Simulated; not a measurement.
Defect migration in Cu3Pt (Pm-3m): Cu vacancy, neutral cell. Computed with PBE, PAW (plane waves to 420 eV).

32-site cell at the relaxed PBE lattice, a 2×2×2 k-point mesh shifted by half a step, smearing 0.10 eV, spin-restricted, no finite-size correction. No zero-point or tunnelling terms. Spin-orbit coupling is left out. Forms of the defect that were not tried may lie lower.

Barriers: single points on a 4×4×4 k-point mesh shifted by half a step at the bands' geometries (they differ from the bands' own by up to 0.22 eV, and are uncertain by about as much).

A. one Pt neighbour of the other sublattice jumps into the vacancy and becomes an antisite; the atom moves 2.51 Å along (0.00, 0.48, 0.48) of the unit cell; from a vacant Cu site with 12 nearest neighbours to a vacant Pt site with 12 nearest neighbours, Pt on the Cu site 2.64 Å away; the moving atom starts with neighbours 4 Cu at 2.61, 2 Cu at 2.64, 4 Cu at 2.65, Cu at 2.66 Å and ends with 4 Cu at 2.59, 4 Cu at 2.69; 2 Pt at 2.70, Pt at 2.78 Å; saddle order not checked, on a symmetry element.
B. one Cu atom jumps into the vacancy from a nearby Cu site; the atom moves 2.59 Å along (0.49, -0.49, 0.00) of the unit cell; the moving atom starts with neighbours 2 Cu at 2.61, 2 Cu at 2.64, 2 Cu at 2.64, Cu at 2.66; 2 Pt at 2.61, 2 Pt at 2.64 Å and ends with 2 Cu at 2.61, 2 Cu at 2.64, 2 Cu at 2.64, Cu at 2.66; 2 Pt at 2.61, 2 Pt at 2.64 Å; saddle order not checked, on a symmetry element.

A band can be held on a symmetry element, so unchecked saddle points there may be too high.

Question: Order them by forward barrier (lowest first) at the level PBE, PAW.

Answer: B (0.76 eV), A (1.24 eV)
